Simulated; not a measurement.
Consider SnSe in the GeS type structure (space group Pnma, No. 62; layered, stacked along the Cartesian x axis).

```xyz
8
Lattice="11.4923 0.0000 0.0000 0.0000 4.1690 0.0000 0.0000 0.0000 4.3846" Properties=species:S:1:pos:R:3 pbc="T T T"
Sn     1.3551     1.0423     0.4157
Sn     4.3911     3.1268     2.6080
Sn    10.1372     3.1268     3.9689
Sn     7.1012     1.0423     1.7766
Se     9.8488     1.0423     2.0941
Se     7.3896     3.1268     4.2864
Se     1.6434     3.1268     2.2904
Se     4.1027     1.0423     0.0981
```

All numbers come from PBE-D3(BJ) (plane waves to 420 eV, PAW, without spin-orbit coupling), earlier PAW set.

Free-standing slabs (2 atom(s) a layer) normal to the stacking axis with 15 Å of vacuum; in-plane cell relaxed.

One change was made to it. Results:

The excess energy per area of both faces (slab less bulk energy over the cell's area: twice a surface energy) amounts to 0.85 J/m²; the shortest interatomic distance decreases by 0.0685 Å (2.766 Å → 2.697 Å); the in-plane lattice parameter a shrinks by 0.085 Å to 4.084 Å.

**Question.** Name the change that was made.
(A) 1 layer
(B) 3 layers
(C) 2 layers

**Answer.** B, 3 layers. For comparison, the excess energy per area of both faces in the other runs: 2 layers gives 0.55 J/m²; 1 layer gives 1.05 J/m².

The excess energy carries the mismatch between the slab's and the bulk's meshes. Stability against distortions was not tested. The D3 term's C6 switches between coordination references near this geometry, which can add small steps to energies.

The program is a quantum-chemistry and plane-wave code.
